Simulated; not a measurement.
## Point defect B on the Be site (B_Be) in wurtzite BeO

Computed with PBE, PAW (plane waves to 420 eV). A 3×2×2 supercell of 96 sites was used; the energies come from a 2×2×2 shifted sampling of its zone. Site at the start: the Be site. Finite-size correction: monopole term and site-potential alignment. Dielectric constants: PBE linear response of the host. A cell of this size leaves errors of a few tenths of an eV.  Spin–orbit coupling is left out. Each state is the lowest found from its start.

```csv
charge,moment (μB),largest move off a lattice site (Å),image correction with alignment (eV)
+1,not spin-polarised,0.14,0.32
0*,1.0,0.14,–
−1*,not spin-polarised,0.14,–
```

* At this level the carrier isn't localised at the defect: at charge 0 electrons occupy the conduction band; at charge −1 electrons occupy the conduction band. Such a state is shallow or no state of the defect, and this cell gives it no level.

Flagged in the runs: a doubtful potential alignment, a host whose relaxation on this sampling wasn't shown to rest.
